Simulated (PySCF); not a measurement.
Results of G0W0@PBE in PySCF (GTH pseudopotentials, Gaussian basis, analytic continuation) for rock-salt NaH.

The same calculation (at the measured cell, 14.455 Å³/atom) with different numerical settings; throughout: k mesh 3×3×3, levels evaluated at Γ only. The gap is thus the direct one at Γ, not the band gap of NaH, which is far smaller and has its band edges away from Γ:

```csv
run,basis,gap over the k-points evaluated (eV)
1,DZ,15.785
2,TZ,15.747
3,QZ,15.741
```

In the column gap over the k-points evaluated (eV) the first row differs from the last by +0.044 and the next to last by +0.006.

The last row is no converged limit: other settings stay fixed.
